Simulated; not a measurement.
**Several settings converged on a (001) slab of Ba2ZnN2 (cut from a parent of space group no. 139; 10 atoms in the cell)**

```yaml
crystal:
  lattice:
    - [4.20934, 0.00000, 0.00000]
    - [0.00000, 4.20934, 0.00000]
    - [0.00000, 0.00000, 24.54112]
  atoms:
    - { symbol: Ba, position: [0.50000, 0.50000, 0.71476] }
    - { symbol: Ba, position: [0.00000, 0.00000, 0.28524] }
    - { symbol: Zn, position: [0.00000, 0.00000, 0.63266] }
    - { symbol: N, position: [0.50000, 0.50000, 0.29267] }
    - { symbol: N, position: [0.00000, 0.00000, 0.70733] }
    - { symbol: Ba, position: [0.00000, 0.00000, 0.44944] }
    - { symbol: Ba, position: [0.50000, 0.50000, 0.55056] }
    - { symbol: Zn, position: [0.50000, 0.50000, 0.36734] }
    - { symbol: N, position: [0.00000, 0.00000, 0.55799] }
    - { symbol: N, position: [0.50000, 0.50000, 0.44201] }
```

Base method: LDA (PW92), default PAW files made with PBE (plane waves).

Base settings: basis.ecutwfc = 420 eV; kpoints.mp_grid.grid = 5 5 1; hamiltonian.xc = lda; hamiltonian.pseudopotentials = {kind: paw} (the program's default PAW files); scf.occupations.method = fermi_dirac; scf.occupations.width = 0.02 eV.

The count of work is k-points × plane waves × bands × iterations; it is no time. Core times come from one kind of shared machine, to one figure; runs under 30 s give none.

**The k-point mesh**

Only quantities that move along the ladder and can be compared are tabulated.

| kpoints.mp_grid.grid | free energy less the last step's (meV/atom) | largest difference of a force vector from the last step's (eV/Å) | gap on the mesh (eV) | count of work / last | core time / last (rough) |
|---|---|---|---|---|---|
| 2 2 1 | 38.72 | 0.212 | 0.157 | 0.075 | – |
| 3 3 1 | 7.40 | 0.028 | 0.209 | 0.083 | – |
| 4 4 1 | 1.54 | 0.005 | 0.223 | 0.17 | – |
| 5 5 1 | 0.39 | 0.002 | 0.227 | 0.17 | – |
| 6 6 1 | 0.12 | 0.001 | 0.229 | 0.28 | – |
| 7 7 1 | 0.04 | 0.001 | 0.229 | 0.25 | – |
| 8 8 1 | 0.00 | 0.000 | 0.229 | 0.42 | – |
| 9 9 1 | -0.01 | 0.000 | 0.229 | 0.42 | – |
| 11 11 1 | 0.00 | 0.000 | 0.229 | 0.58 | 0.6 |
| 13 13 1 | 0.00 | 0.000 | 0.229 | 0.78 | 0.8 |
| 15 15 1 | 0.00 | 0.000 | 0.229 | 1.0 | 1 |

Coarsest kpoints.mp_grid.grid that holds the forces within 0.005 eV/Å of the last step, with all finer ones: 4 4 1, at 0.17 of the last step's count of work; the step before is off by 0.028 eV/Å.

Coarsest kpoints.mp_grid.grid that holds the free energy within 5 meV/atom of the last step, with all finer ones: 4 4 1, at 0.17 of the last step's count of work; the step before is off by 7.4 meV/atom.

**The depth of the slab**

The mesh stays at the base's, so the ladder's end is converged at best in this setting alone.

Only quantities that move along the ladder and can be compared are tabulated.

| atoms | gap on the mesh (eV) | count of work / last |
|---|---|---|
| 10 | 0.227 | 0.12 |
| 20 | 0.320 | 0.46 |
| 30 | 0.336 | 1.0 |

Smallest size that holds the gap on the mesh within 0.05 eV of the last step, with all finer ones: 20; the step before is off by 0.11 eV.

On the base run: the starting cell comes from a database of computed structures (which also holds hypothetical and non-ambient phases and stackings), without a prior relaxation at this level. The slab is cut from that crystal, and its faces are unrelaxed. Its lattice was rescaled by up to half a per cent. Spin polarisation is off, though cut faces can carry moments; a gap of a slab can lie between surface states.

Keys are those of the program.
